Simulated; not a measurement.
**1T (CdI2-type) VBr2**

These are BLYP (PAW) values and carry that method's errors.

Run with plane-wave cutoff 520 eV, 12×12×6 k mesh (along the axes of the cell as run), Fermi–Dirac smearing 0.01 eV, spin-polarised start, scalar-relativistic PAW data made under PBE.

Cell: relaxed at this level.

For 1T (CdI2-type) VBr2, the band gap comes out as 1.34 eV and the smallest direct gap on the k points sampled is 1.36 eV. The Γ–Γ gap is 1.89 eV and the lattice constant a comes out as 3.940 Å. The relaxation stopped at a c axis length of about 10.3 Å, which is no meaningful equilibrium spacing: BLYP without a dispersion term hardly binds the layers, and the energy is almost flat as they move apart.

Note: the magnetic order was assumed to be ferromagnetic (one V atom per cell), not searched for or taken from measurement; the cell comes from a level without a dispersion term, which matters for the spacing of layers, chains or molecules; the relaxation could not lower the start's symmetry, so the cell can be a saddle point above a distorted one; the cell has widely spaced layers and the level no dispersion term, so their spacing and the moduli can rest on weak binding.

Spin–orbit coupling is not included.

The result took about 21 core-minutes (a rough figure).

The program is a first-principles code.
